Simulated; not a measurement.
Relaxed 32-atom cells of Cd(S,Se) in the wurtzite type, of low symmetry and near-random order, with the end members in the same type and cell. Left out are ordered and sheared cells and those that changed their type; one cell stands for each fraction.

Computed with PBE (plane waves to 420 eV, PAW). Scalar-relativistic, without spin–orbit coupling; PBE gaps are too small against experiment.

```json
[
 {"cell": "CdS", "fraction of Se": "0", "volume (Å³/atom)": "25.98"},
 {"cell": "Cd8S7Se", "fraction of Se": "0.1250", "volume (Å³/atom)": "26.47"},
 {"cell": "Cd4S3Se", "fraction of Se": "0.2500", "volume (Å³/atom)": "26.92"},
 {"cell": "Cd8S5Se3", "fraction of Se": "0.3750", "volume (Å³/atom)": "27.38"},
 {"cell": "Cd2SSe", "fraction of Se": "0.5000", "volume (Å³/atom)": "withheld"},
 {"cell": "Cd8S3Se5", "fraction of Se": "0.6250", "volume (Å³/atom)": "28.30"},
 {"cell": "Cd16S3Se13", "fraction of Se": "0.8125", "volume (Å³/atom)": "29.02"},
 {"cell": "CdSe", "fraction of Se": "1", "volume (Å³/atom)": "29.76"}
]
```

Fit y = y0 + (y1 − y0) x − b x (1 − x), with y0 and y1 the end rows to the rows shown by least squares, with x the second column and y the third, and predict the withheld row.

The fit gives b = 0.10, with a root-mean-square miss of 0.015 on the rows shown. This b is not a resolved bowing: the CdS cell was left under a pressure of 0.11 GPa, so its volume is slightly too small, by enough to change b strongly. What the rows do show is that the volume is close to linear in the fraction. At x = 0.5000 it predicts 27.85; the run gives 27.83, a miss of +0.02.
